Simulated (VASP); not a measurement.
**NaF: energy against strain**

NaF (rock salt, Fm-3m, 12.407 Å³/atom and stress up to 0.12 GPa in the unstrained cell, whose lattice constant was set and not relaxed, cube axes along x, y and z) under an equal strain ε along x and y, with z held. PBEsol in VASP (plane waves, PAW), 600 eV, 12×12×12 Γ-centred mesh, Gaussian smearing 0.05 eV; ions are relaxed, or left where forces stay under 0.02 eV/Å, within the symmetry of each cell.

Here s stands for strain and y for E less E0.

| strain (%) | E less E0 (meV/atom) |
|---|---|
| -1.50 | 2.85 |
| -1.00 | 1.37 |
| -0.50 | 0.42 |
| 0.00 | 0.00 |
| 0.50 | 0.07 |
| 1.00 | 0.61 |
| 1.50 | 1.58 |
| 3.00 | ? |

### Question
Using a parabola, estimate the missing y at s = 3.00 from the other rows, showing the fit.

### Answer
Least squares gives y = 0.001 - 0.4057·s + 0.9848·s². The linear term is there because the unstrained cell wasn't relaxed: the minimum lies at a small positive strain. Residuals (row less fit): 0.025, -0.021, -0.030, -0.001, 0.026, 0.030, -0.028; standard error 0.033 (degrees of freedom: 4). Twice the quadratic coefficient over the volume, 2 × 0.9848 meV × 10⁴ × 0.1602 / 12.407 Å³, is the elastic constants 2(C11 + C12) = 254 ± 4 GPa (± standard error of the fit, which holds the terms cut off). At the withheld row, y = 0.001 - 0.4057 × 3.0 + 0.9848 × 3.0² = 7.647 meV/atom. The calculation gives 6.81 meV/atom, 0.837 meV/atom below the prediction (12.3 % of the range of y once the withheld row is counted in). The row lies outside the fitted rows, so this is an extrapolation. From the scatter of the fitted rows alone, a prediction at this place has a standard error of 0.126 meV/atom, so the miss is 6.6 times that.

A polynomial of degree 3 through the 12 other runs of the series gives 6.77 there, so most of the miss is curvature that the fit leaves out. Rows are the converged runs of the series near zero and its far end, less any whose ions stayed unrelaxed beside relaxed ones; series whose fitted rows scatter by over a few per cent of the range, as at a crossing or softening among them, aren't shown in this form. Most that stay on the fit to the last digits aren't either.
